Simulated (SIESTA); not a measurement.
**A self-consistent single point of Te2Pt (P-3m1, 3 atoms in the cell) with SIESTA**

Computed with GGA PBE, numerical atomic orbitals DZP, PseudoDojo PBE standard norm-conserving potentials (rewritten from UPF to PSML) in SIESTA.

The input file:

```
# files in the folder: Te.psml Pt.psml (PseudoDojo PBE standard)
SystemName  Te2Pt
SystemLabel Te2Pt

NumberOfAtoms                3
NumberOfSpecies              2
%block ChemicalSpeciesLabel
  1 52 Te
  2 78 Pt
%endblock ChemicalSpeciesLabel
LatticeConstant              1.0 Ang
%block LatticeVectors
     4.035638000    0.000000000    0.000000000
    -2.017819000    3.494966000    0.000000000
     0.000000000    0.000000000    5.463100000
%endblock LatticeVectors
AtomicCoordinatesFormat      Ang
%block AtomicCoordinatesAndAtomicSpecies
     2.017821018    1.164987502    4.102023266  1
    -0.000002018    2.329978498    1.361076734  1
     0.000000000    0.000000000    0.000000000  2
%endblock AtomicCoordinatesAndAtomicSpecies

XC.functional                GGA
XC.authors                   PBE
PAO.BasisSize                DZP
PAO.EnergyShift              0.01 Ry
MeshCutoff                   400 Ry
%block kgrid.MonkhorstPack
    9   0   0  0.0
    0   9   0  0.0
    0   0   6  0.0
%endblock kgrid.MonkhorstPack
OccupationFunction           FD
ElectronicTemperature        100.0 meV

MaxSCFIterations             150
SCF.Mixer.Method             Pulay
SCF.Mixer.Weight             0.1
SCF.Mixer.History            6
SCF.DM.Tolerance             1.0E-05
Diag.ParallelOverK           true
WriteForces                  true
Charge.Mulliken              end
```

Output, abridged:

```
reinit: Reading from file input.fdf

reinit: System Name: Te2Pt
reinit: System Label: Te2Pt

coor:   Atomic-coordinates input format  =     Cartesian coordinates
coor:                                          (in Angstroms)

siesta: Atomic coordinates (Bohr) and species
siesta:      3.81313   2.20151   7.75170  1        1
siesta:     -0.00000   4.40302   2.57206  1        2
siesta:      0.00000   0.00000   0.00000  2        3

siesta: System type = bulk

initatomlists: Number of atoms, orbitals, and projectors:      3    55    98

siesta: ******************** Simulation parameters ****************************
redata: Spin configuration                          = none
redata: Time-Reversal Symmetry                      = T
redata: Number of Atomic Species                    =        2
redata: Mesh Cutoff                                 =   400.0000 Ry
redata: Net charge of the system                    =     0.0000 |e|
redata: Min. number of SCF Iter                     =        0
redata: Max. number of SCF Iter                     =      150
redata: SCF convergence failure will abort job
redata: SCF mix quantity                            = Hamiltonian
redata: Mix DM or H after convergence               =   F
redata: Recompute H after scf cycle                 =   F
redata: Mix DM in first SCF step                    =   T
redata: No kicks to SCF
redata: DM Mixing Weight for Kicks                  =     0.5000
redata: Require Harris convergence for SCF          =   F
redata: Harris energy tolerance for SCF             =     0.000100 eV
redata: Require DM convergence for SCF              =   T
redata: DM tolerance for SCF                        =     0.000010
redata: Require EDM convergence for SCF             =   F
redata: EDM tolerance for SCF                       =     0.001000 eV
redata: Require H convergence for SCF               =   T
redata: Hamiltonian tolerance for SCF               =     0.001000 eV
   [... lines left out ...]
diag: Parallel distribution                         =     1 x     1
diag: Used triangular part                          = Lower
diag: Absolute tolerance                            =  0.100E-15
diag: Orthogonalization factor                      =  0.100E-05
diag: Memory factor                                 =  1.0000

superc: Internal auxiliary supercell:     5 x     5 x     3  =      75
superc: Number of atoms, orbitals, and projectors:    225   4125   7350

                        Single-point calculation

superc: Internal auxiliary supercell:     5 x     5 x     3  =      75
superc: Number of atoms, orbitals, and projectors:    225   4125   7350

outcell: Unit cell vectors (Ang):
        4.035638    0.000000    0.000000
       -2.017819    3.494966    0.000000
        0.000000    0.000000    5.463100

outcell: Cell vector modules (Ang)   :    4.035638    4.035639    5.463100
outcell: Cell angles (23,13,12) (deg):     90.0000     90.0000    120.0000
outcell: Cell volume (Ang**3)        :     77.0538
new_DM -- step:     1
Initializing Density Matrix...

Attempting to read DM from file... Failed...
DM filled with atomic data:

InitMesh: MESH = 48 x 48 x 72 = 165888
InitMesh: Mesh cutoff (required, used) =   400.000   480.052 Ry

stepf: Fermi-Dirac step function
        iscf     Eharris(eV)        E_KS(eV)     FreeEng(eV)     dDmax    Ef(eV) dHmax(eV)
   scf:    1    -9193.688390    -9234.894855    -9234.900414  0.524853 -1.136932 27.392773
   scf:    2    -9260.184096    -9249.902887    -9249.929276  0.229510 -1.836798 13.030749
   scf:    3    -9254.650108    -9253.694732    -9253.734664  0.183254 -2.375419  2.173620
   scf:    4    -9253.658885    -9253.769033    -9253.810384  0.147317 -2.786056  1.962996
   scf:    5    -9253.867421    -9253.822029    -9253.862908  0.007189 -2.770277  1.375655
   scf:    6    -9253.852622    -9253.873041    -9253.912468  0.025356 -2.727615  0.427956
   scf:    7    -9253.868709    -9253.870949    -9253.910298  0.001024 -2.725053  0.508778
   scf:    8    -9253.879611    -9253.877968    -9253.917857  0.005974 -2.738907  0.029351
   scf:    9    -9253.877875    -9253.877944    -9253.917880  0.000501 -2.739738  0.013770
   scf:   10    -9253.877975    -9253.877971    -9253.917875  0.000427 -2.738948  0.018399
   scf:   11    -9253.877947    -9253.877963    -9253.917885  0.000249 -2.739556  0.000302
   scf:   12    -9253.877962    -9253.877963    -9253.917885  0.000004 -2.739569  0.000101
SCF Convergence by DM+H criterion
max |DM_out - DM_in|         :     0.0000039185
max |H_out - H_in|      (eV) :     0.0001014489
SCF cycle converged after 12 iterations

Using DM_out to compute the final energy and forces

siesta: E_KS(eV) =            -9253.8780

siesta: E_KS - E_eggbox =     -9253.8780

siesta: Atomic forces (eV/Ang):
     1    0.000026   -0.000014   -0.615087
     2   -0.000026    0.000014    0.615087
     3    0.000000    0.000000   -0.000000
   Tot    0.000000    0.000000    0.000000
   Max    0.615087
   Res    0.289955    sqrt( Sum f_i^2 / 3N )
   Max    0.615087    constrained

Stress tensor Voigt[x,y,z,yz,xz,xy] (kbar):      -35.17      -35.01      -19.95       -0.00        0.00        0.13
(Free)E + p*V (eV/cell)    -9252.4730
Target enthalpy (eV/cell)    -9253.9179

siesta: Program's energy decomposition (eV):
siesta: Ebs     =     -1528.166300
siesta: Eions   =     11099.842731
siesta: Ena     =      1039.163796
siesta: Ekin    =      4108.893400
siesta: Enl     =     -1384.711975
siesta: Eso     =         0.000000
siesta: Edftu   =         0.000000
siesta: DEna    =        63.902423
siesta: DUscf   =         1.941411
siesta: DUext   =         0.000000
siesta: Ex      =     -1867.964873
siesta: Ec      =      -115.259413
siesta: Exc     =     -1983.224286
siesta: Eharris =     -9253.877962
siesta: Etot    =     -9253.877963
siesta: FreeEng =     -9253.917885

siesta: Atomic forces (eV/Ang):
siesta:      1    0.000026   -0.000014   -0.615087
siesta:      2   -0.000026    0.000014    0.615087
siesta:      3    0.000000    0.000000   -0.000000
siesta: ----------------------------------------
siesta:    Tot    0.000000    0.000000    0.000000

siesta: Stress tensor (static) (eV/Ang**3):
siesta:    -0.021950    0.000084    0.000001
siesta:     0.000084   -0.021853   -0.000000
siesta:     0.000001   -0.000000   -0.012450

siesta: Cell volume =         77.053844 Ang**3

siesta: Pressure (static):
siesta:                Solid            Molecule  Units
siesta:           0.00020423          0.00028366  Ry/Bohr**3
siesta:           0.01875108          0.02604405  eV/Ang**3
siesta:          30.04254807         41.72716700  kBar

mulliken: Atomic and Orbital Populations:

Species: Te
Atom  Qatom  Qorb
               5s      5s      5py     5pz     5px     5py     5pz     5px
               4dxy    4dyz    4dz2    4dxz    4dx2-y2 5dxy    5dyz    5dz2
               5dxz    5dx2-y2
   1 15.932   1.634   0.120   1.078   1.138   1.078   0.136   0.099   0.136
              2.002   2.004   2.002   2.004   2.002   0.094   0.116   0.077

              0.116   0.094
   2 15.932   1.634   0.120   1.078   1.138   1.078   0.136   0.099   0.136
              2.002   2.004   2.002   2.004   2.002   0.094   0.116   0.077

              0.116   0.094

Species: Pt
Atom  Qatom  Qorb
               5s      6s      6s      5py     5pz     5px     6py     6pz
               6px     5dxy    5dyz    5dz2    5dxz    5dx2-y2 5dxy    5dyz
               5dz2    5dxz    5dx2-y2
   3 18.136   1.945   0.596   0.040   1.978   1.986   1.978   0.383   0.356
              0.383   1.619   1.538   1.717   1.538   1.619   0.090   0.079

              0.122   0.079   0.090

mulliken: Qtot =       50.000

Mulliken Atomic Populations:
Atom #   charge [q] valence [e]  Species
     1     0.067798   15.932202  Te
     2     0.067798   15.932202  Te
     3    -0.135596   18.135596  Pt
 Total    -0.000000
```

The run converged in 12 iterations.

The starting cell comes from a database of computed structures (which also holds hypothetical and non-ambient phases and stackings), without a prior relaxation at this level. Its lattice was rescaled by a random factor within 2.5 % of one. Spin polarisation is off. Values carry the incompleteness of an atom-centred basis. With a pressure of about 3 GPa the cell is away from its equilibrium volume at this level.

Cost on one core of a shared machine: roughly 50 s.
